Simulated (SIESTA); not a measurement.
# Converging the SCF threshold: CdSe (P3m1, 4 atoms in the cell)

```
CELL_PARAMETERS angstrom
      2.14355    -3.71274     0.00000
      2.14355     3.71274     0.00000
      0.00000     0.00000     6.98897
ATOMIC_POSITIONS crystal
  Cd 0.66667 0.33333 0.50715
  Cd 0.33333 0.66667 0.00000
  Se 0.66667 0.33333 0.87600
  Se 0.33333 0.66667 0.37600
```

Method: GGA PBEsol, numerical atomic orbitals DZP, PseudoDojo PBEsol standard norm-conserving potentials (rewritten from UPF to PSML) in SIESTA.

Base settings: XC.functional = GGA; XC.authors = PBEsol; potentials = PseudoDojo PBEsol standard; PAO.BasisSize = DZP; PAO.EnergyShift = 0.01 Ry; MeshCutoff = 300 Ry; kgrid.MonkhorstPack = 6 6 3; OccupationFunction = FD; ElectronicTemperature = 580.23 K; MaxSCFIterations = 150.

In this ladder: SCF.DM.Tolerance = default; SCF.DM.Converge = false; SCF.H.Converge = false; SCF.FreeE.Converge = true.

The mesh stays at the base's, so the ladder's end is converged at best in this setting alone.

Only quantities that move along the ladder and can be compared are tabulated.

The starting cell has typed, rounded lattice constants, without a prior relaxation at this level. Its lattice was rescaled by up to half a per cent. One atom was moved a little off its site on purpose. Values carry the incompleteness of an atom-centred basis.

| SCF.FreeE.Tolerance | free energy less the last step's (meV/atom) | pressure (GPa) |
|---|---|---|
| 1.0E-01 eV | 3.02 | -0.14 |
| 1.0E-02 eV | 3.02 | -0.14 |
| 1.0E-03 eV | 0.01 | -0.22 |
| 1.0E-04 eV | 0.01 | -0.22 |
| 1.0E-05 eV | 0.00 | -0.23 |
| 1.0E-06 eV | 0.00 | -0.23 |
| 1.0E-07 eV | 0.00 | -0.23 |
| 1.0E-08 eV | 0.00 | -0.23 |
| 1.0E-10 eV | 0.00 | -0.23 |
| 1.0E-12 eV | 0.00 | -0.23 |

Coarsest SCF.FreeE.Tolerance that holds the free energy within 0.5 meV/atom of the last step, with all finer ones: 1.0E-03 eV; the step before is off by 3.0 meV/atom.

Coarsest SCF.FreeE.Tolerance that holds the pressure within 0.05 GPa of the last step, with all finer ones: 1.0E-03 eV; the step before is off by 0.09 GPa.

Two neighbours can agree and both be off: 1.0E-01 eV and 1.0E-02 eV differ by 0.00 meV/atom in the free energy, yet lie about 3.0 meV/atom from the last step.
